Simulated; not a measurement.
# K2Se: strain along the normal

K2Se (antifluorite, Fm-3m, 36.721 Å³/atom and stress up to 0.01 GPa in the relaxed cell) under an equal strain ε in the (111) plane with the normal axis free, as in a coherent film. PBEsol in a plane-wave DFT program (PAW, default set), 420 eV, 8×8×8 Γ-centred mesh, Fermi-Dirac smearing 0.05 eV; ions are relaxed, or left where forces stay under 0.02 eV/Å, within the symmetry of each cell.

Here s stands for strain and y for normal strain.

| strain (%) | normal strain (%) |
|---|---|
| -2.50 | ? |
| -1.25 | 1.13 |
| -0.83 | 0.73 |
| -0.42 | 0.39 |
| 0.00 | 0.00 |
| 0.42 | -0.31 |
| 0.83 | -0.67 |
| 1.25 | -1.00 |

Task: Using a straight line, estimate the missing y at s = -2.50 from the other rows, showing the fit.

Result: Means: s 0, y 0.039. About the means, the sum of products is -4.1185 and the sum of squares of s is 4.8556; the slope is their ratio. Least squares gives y = 0.039 - 0.8482·s. Residuals (row less fit): 0.031, -0.013, -0.005, -0.039, 0.007, -0.005, 0.021; standard error 0.025 (degrees of freedom: 5). The slope, -0.85 ± 0.01, is the elastic response of the normal axis. At the withheld row, y = 0.039 - 0.8482 × (-2.50) = 2.159%. The calculation gives 2.26%, 0.101% above the prediction (3.1 % of the range of y in the table). The row lies outside the fitted rows, so this is an extrapolation. From the scatter of the fitted rows alone, a prediction at this place has a standard error of 0.039%, so the miss is 2.6 times that.

A polynomial of degree 2 through the 12 other runs of the series gives 2.26 there, so most of the miss is curvature that the fit leaves out. The start is a measured cell from the literature; how it stands against other phases or cation orders wasn't checked. Rows are the converged runs of the series near zero and its far end, less any whose ions stayed unrelaxed beside relaxed ones; series whose fitted rows scatter by over a few per cent of the range, as at a crossing or softening among them, aren't shown in this form. Most that stay on the fit to the last digits aren't either.
